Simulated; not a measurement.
A computed series for BaTiO3: carrier doping

Base system: BaTiO3 (space group P4mm, No. 99; a = 3.973 Å, c = 4.112 Å).

Carriers are added at fixed cell with a uniform background, and the atoms are relaxed at each density. The polar displacement shrinks with doping and is gone (P4/mmm) in the rows at 10 and 20. The Fermi–Dirac width is that of 300 K.

All numbers come from r2SCAN (PAW; 500 eV plane waves; no SOC), earlier PAW set.

Notes on the quantities. Fermi level from band edge: Fermi level relative to the doped band's edge (positive inside the band; to 0.05 eV).

```csv
electron density (10^21 cm⁻³),Fermi level from band edge (eV)
2,0.35
3,0.30
10,?
20,1.10
```

### Question
Fit E_F = C n^s, fitted as a line in log–log form (a parabolic band gives s = 2/3) to the rows shown and predict the withheld row.

### Answer
Least squares on the printed values gives C = 0.20 eV, s = 0.56 (largest residual 0.07 eV); this predicts 0.72 eV, and the run gives 0.65 eV. The fit is only a rough guide: no rising power law gives the fall between the first two rows, and the structure changes along the series, so the bands are not rigid.

Charged cell with a jellium background: band edges are those of the host's band count, energies are not comparable with the neutral cell, and many-body gap narrowing is missing. Stability against distortions was not tested. All final runs are without spin polarisation.
